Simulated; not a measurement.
Seebeck coefficient (μV/K, mean over directions) of n-type monolayer GeSe against carrier density, HSE06, rigid bands. Computed gap 1.57 eV; densities at which minority carriers matter at this gap, or further valleys turn the trend, are left out. Conductivity mass 0.178 mₑ (harmonic mean over directions), N_c = 4.7e12 cm⁻² at 300 K.

| electron density | 300 K | 500 K |
|---|---|---|
| 1.9e9 cm⁻² | -864 | -927 |
| 1.9e10 cm⁻² | -666 | -729 |
| 1.9e11 cm⁻² | -468 | -530 |
| 5.6e11 cm⁻² | -374 | -436 |
| 1.9e12 cm⁻² | … | -334 |
| 5.6e12 cm⁻² | -185 | -242 |
| 1.9e13 cm⁻² | -101 | -150 |
| 5.6e13 cm⁻² | -51 | -88 |
| 1.9e14 cm⁻² | -32 | … |

**Question.** Fill in the missing entries.

**Answer.** 
- 1.9e12 cm⁻², 300 K: -272
- 1.9e14 cm⁻², 500 K: -53

Rigid bands with a gap fixed in temperature, one relaxation time for all states, no polarons or phonon drag, and whether or not such doping can be reached. Spin-orbit coupling is left out. Geometry: cell and atoms relaxed with PBE.
